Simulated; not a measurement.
Start from MoS2 in the 3R-MoS2 type structure (space group R3m, No. 160; layered, stacked along the Cartesian z axis).

```xyz
3
Lattice="1.5877 0.9167 6.1953 -1.5877 0.9167 6.1953 0.0000 -1.8333 6.1953" Properties=species:S:1:pos:R:3 pbc="T T T"
Mo     0.0000     0.0000     0.0001
S      0.0000     0.0000    13.9450
S      0.0000     0.0000    10.8357
```

Cartesian axes are those of the cell as printed.

Calculations: Kohn–Sham DFT with the r2SCAN+rVV10 functional, run with PAW and 500 eV plane waves, no spin-orbit coupling, earlier PAW set.

For the base:

The smallest direct gap comes out as 1.79 eV. The band gap is 1.02 eV and the hole mass is 0.85 mₑ along k, 0.69 mₑ across (at T).

The change: the cell is stretched by 2.02 % along y with no lateral relaxation, atoms relaxed at fixed cell.

Q: How does this affect the smallest direct gap, band gap, hole mass, stress and energy relative to the base?

A: The smallest direct gap drops by 0.12 eV (1.79 eV → 1.67 eV); the band gap falls by 0.19 eV to 0.83 eV; the hole mass becomes 0.69 mₑ along x, 0.58 mₑ along y, 0.91 mₑ along z (at T) (base: 0.85 mₑ along k, 0.69 mₑ across (at T)); the stress (xx, yy, zz, yz, xz, xy; compression positive) amounts to (-1.19, -4.42, -0.25, 0.07, 0.00, 0.00) GPa; the energy rises by 5.1 meV/atom.

The cells carry an imposed strain or load. Masses are band curvatures over ±0.01 Å⁻¹ around the edge. Along k means along the line from Γ to the band edge. No phonon test of stability was made.
